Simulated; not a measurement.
For MoSe2 (P6₃/mmc, No. 194, 6 atoms in the cell; start mp-1018807; layers stacked with Mo directly above Mo, as in 2H-NbSe2, not in the usual 2H stacking of MoSe2, where Mo sits above Se), PBE (PAW) gives:

| Property | Value |
|---|---|
| lattice parameter a | 3.320 Å |
| lattice parameter c | 15.614 Å |

### Question
What does PBE-D3(BJ) (plane waves, PAW) give for the same quantities?

### Answer

- lattice constant a: 3.285 Å (drops by 1.1 %)
- lattice parameter c: 12.823 Å (falls by 18 %)

Changes are worked out from the printed values.

Unless a cell is named, each level is at its own relaxed cell (PBE 24.85, PBE-D3(BJ) 19.98 Å³/atom).

The crystal itself was run without spin with PBE, PBE-D3(BJ); a magnetic state was not tried in these runs.

Caveats: the relaxation could not lower the start's symmetry, so the cell can be a saddle point above a distorted one (PBE, PBE-D3(BJ)). The program's density-functional and Hartree–Fock values are scalar-relativistic unless marked +SOC, with PAW data made under PBE.

A start named mp-… is a Materials Project structure, which need not be a measured phase.
